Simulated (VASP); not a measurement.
**BN: energy against strain**

BN (zinc blende, F-43m, 5.956 Å³/atom at rest, cube axes along x, y and z) under a strain ε along a cube axis (axis z), the other axes held. PBE in VASP (plane waves, PAW), 600 eV, 14×14×14 Γ-centred mesh, Gaussian smearing 0.05 eV; ions are relaxed within the symmetry of each cell.

Here s stands for strain and y for E less E0.

| strain (%) | E less E0 (meV/atom) |
|---|---|
| -3.00 | ? |
| -1.50 | 3.43 |
| -1.00 | 1.55 |
| -0.50 | 0.41 |
| 0.00 | 0.00 |
| 0.50 | 0.33 |
| 1.00 | 1.37 |
| 1.50 | 3.12 |

### Question
Using a parabola, estimate the missing y at s = -3.00 from the other rows, showing the fit.

### Answer
Least squares gives y = 0.005 - 0.0979·s + 1.4538·s². Residuals (row less fit): 0.007, -0.007, -0.007, -0.005, 0.011, 0.009, -0.009; standard error 0.011 (degrees of freedom: 4). Twice the quadratic coefficient over the volume, 2 × 1.4538 meV × 10⁴ × 0.1602 / 5.956 Å³, is the elastic constant C11 = 782 ± 2 GPa. At the withheld row, y = 0.005 - 0.0979 × (-3.0) + 1.4538 × (-3.0)² = 13.383 meV/atom. The calculation gives 13.61 meV/atom, 0.227 meV/atom above the prediction (1.7 % of the range of y in the table). The row lies outside the fitted rows, so this is an extrapolation. From the scatter of the fitted rows alone, a prediction at this place has a standard error of 0.041 meV/atom, so the miss is 5.5 times that.

One order more, fitted to all 13 runs of the series, follows each within 0.01, so the miss is the next term of a smooth law. Rows are the converged runs of the series near zero and its far end; series whose fitted rows scatter by over a few per cent of the range, as at a crossing or softening among them, aren't shown in this form. Most that stay on the fit to the last digits aren't either.
